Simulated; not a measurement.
Consider an 8-atom supercell of VN in the rock salt structure (space group Fm-3m, No. 225; a = 4.073 Å) at its relaxed geometry.

The values are results of plane-wave PAW DFT at the PBEsol level (unnamed code 420 eV), no SOC, not measurements.

Before the change:

```
Item       Result
--------  -------
Pressure  0.1 GPa
```

The change: one H atom is added in an open site, starting 1.76 Å from the nearest host atom, atoms relaxed at fixed cell, starting from a slightly rattled geometry.

**Question.** Estimate the effect on the final site of the added atom, pressure and largest displacement of a host atom from its site in the perfect cell.

**Answer.** The final site of the added atom comes out as 4 V at 1.66 Å (tetrahedral); the pressure rises by 11.7 GPa (0.1 GPa → 11.8 GPa); the largest displacement of a host atom from its site in the perfect cell comes out as 0.13 Å.

Other magnetic orders, which the real material may have, were not ruled out. The cell is small, so the values are those of an ordered compound at a high defect concentration; dilute-limit values will differ. Seeded moments were not kept for H interstitial (started 1.76 Å from the nearest host atom) and the base. Spin-polarised in the final run: H interstitial (started 1.76 Å from the nearest host atom); the other runs are not. The defect cell is spin-polarised and ends with 0.0 μB.
